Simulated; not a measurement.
Structures of equal composition on the (111) surface of silicon (Si plane on top): (√3x√3)R30° In adatom at H3; (√3x√3)R30° In adatom at T4. The slabs share one bottom face, and each structure is named by its start. These are constructed structures in small cells; real faces may alloy, dewet or reconstruct in larger ones, and not all known structures of the face are among them. Slabs of about 13 Å, Fermi-Dirac smearing of 0.025 eV. Bottom of the slabs: H caps. Relaxed from the named starts with such symmetry as they have, on meshes of like density; energies extrapolated to zero smearing; spin only where a row says so; no spin-orbit coupling, no U. Brackets mark spin-polarised runs, whose order is one that fits the cell. Where a second, spin-polarised start was run, the lower counts.

Calculation: HSE06, at the PBE geometry (plane waves to 420 eV, PAW).

Question: Rank these by energy per 1x1 cell (lowest first), as HSE06, at the PBE geometry gives it.

Answer: (√3x√3)R30° In adatom at T4 (0.000 eV, gap 0.90 eV on the mesh), (√3x√3)R30° In adatom at H3 (0.056 eV, gap 0.93 eV on the mesh)
